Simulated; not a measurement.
Consider a (001) superlattice of 6 unit cells of SrTiO3 and 2 of SrHfO3 (both in the cubic perovskite type), in-plane lattice that of KTaO3; the cell holds Sr8O24Ti6Hf2 (SrHfO3 held in this type, which need not be the stable form; untilted and non-polar, as the cell's symmetry holds it, where a distortion can lie lower).

Methods: PBE (plane waves to 420 eV, PAW); HSE06 (plane waves to 420 eV, PAW). Geometries and values that name no level are of the first. Scalar-relativistic, without spin–orbit coupling; the runs are not spin-polarised; PBE gaps are too small against experiment. Its k-point mesh 6×6×1, Fermi–Dirac width 0.01 eV. HSE06 ran on meshes of its own (4×4×1); its edges and gaps are taken over the mesh and over extra points off it, mostly where PBE has its edges.

Question: Predict its period and gap.

Answer: 
- period = 31.73 Å
- in-plane lattice vector = 4.025 Å
- strain of bulk SrTiO3 held on this lattice, in plane and along the normal = +2.24 %, then -1.30 %
- strain of bulk SrHfO3 held on this lattice, in plane and along the normal = -3.03 %, then +1.45 %
- PBE gap of the superlattice over the mesh and listed points off it = 1.77 eV
- HSE06 gap of the superlattice over the mesh and listed points off it = 3.20 eV
